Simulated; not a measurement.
rock salt AgBr, (001) cell, strained to CaSe (held in plane at the lattice of CaSe): strain +2.01 and +2.01 % in plane, -2.20 % along the normal after relaxing.

```xyz
4
Lattice="4.2125 0.0000 0.0000 0.0000 4.2125 0.0000 0.0000 0.0000 5.7116" Properties=species:S:1:pos:R:3 pbc="T T T"
Ag     0.0000     0.0000     0.0000
Br     2.1063     2.1063     0.0000
Ag     2.1063     2.1063     2.8558
Br     0.0000     0.0000     2.8558
```

Levels used, each named beside its values: PBE (plane waves to 420 eV, PAW); PBE with spin-orbit coupling (plane waves to 420 eV, PAW); HSE06 (plane waves to 420 eV, PAW); HSE06 with spin-orbit coupling (plane waves to 420 eV, PAW). Geometries and values that name no level are of the first. Values not marked SOC have no spin–orbit coupling; PBE gaps are too small against experiment. Its k-point mesh 7×7×6, Fermi–Dirac width 0.01 eV. HSE06 ran on meshes of its own (5×5×4, 4×4×3); its edges and gaps are taken over the mesh and over extra points off it, mostly where PBE has its edges.

All levels ran on one geometry.

```
level       mesh  gap (eV)  valence edge over the mean potential (eV)  conduction edge (eV)
---------  -----  --------  -----------------------------------------  --------------------
PBE        7×7×6      0.59                                       2.45                  3.04
HSE06      5×5×4       ___                                        ___                   ___
PBE+SOC    7×7×6      0.56                                       2.48                  3.04
HSE06+SOC  4×4×3       ___                                        ___                   ___
```

Question: Fill in the missing entries.

Answer: 
- HSE06, gap (eV): 1.93
- HSE06, valence edge over the mean potential (eV): 1.53
- HSE06, conduction edge (eV): 3.46
- HSE06+SOC, gap (eV): 1.89
- HSE06+SOC, valence edge over the mean potential (eV): 1.58
- HSE06+SOC, conduction edge (eV): 3.46
